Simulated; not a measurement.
## Effect of uniaxial strain ε_zz = +0.60 % on Cu3N

Start from Cu$_{3}$N (space group Pm-3m, No. 221; a = 3.827 Å). Axes: x, y, z lie along the cube axes.

Modification: the cell is stretched by 0.60 % along z with no lateral relaxation, atoms relaxed at fixed cell.

The values are results of PBE, no spin-orbit coupling, not measurements. Settings: 9×9×9 k-points, 0.05 eV Fermi–Dirac smearing.

The volume per atom increases by 0.084 Å³ to 14.10 Å³ and the space group goes from Pm-3m (No. 221) to P4/mmm (No. 123). The shortest interatomic distance is still 1.913 Å and the energy goes up by 0.4 meV/atom. The pressure (mean of the normal stresses, compression positive) goes from zero to -0.68 GPa and the band gap increases by 0.02 eV (0.22 eV → 0.24 eV). The gap character is indirect, A → R and the smallest direct gap is still 0.75 eV. The electron mass amounts to 2.4 mₑ along x, 0.15 mₑ across (at R, which is M along [011] in the base's zone) and the valley order (the lowest conduction-band minima on the path, energy above the VBM, named in the base's zone) becomes M along [011] 0.24 eV; M along [110] 0.24 eV; Γ 0.95 eV; X along [010] 1.50 eV (base: M along ⟨110⟩ 0.22 eV; Γ 0.97 eV; X along ⟨100⟩ 1.52 eV). The stress (xx, yy, zz, yz, xz, xy; compression positive) amounts to (-0.32, -0.32, -1.39, 0.00, 0.00, 0.00) GPa.

Masses are band curvatures over ±0.01 Å⁻¹ around the edge. Whether these cells are dynamically stable was not tested. The final runs are not spin-polarised. The zero or small gap of Cu3N can change with the level of theory. k-point labels follow each cell's own Brillouin zone.
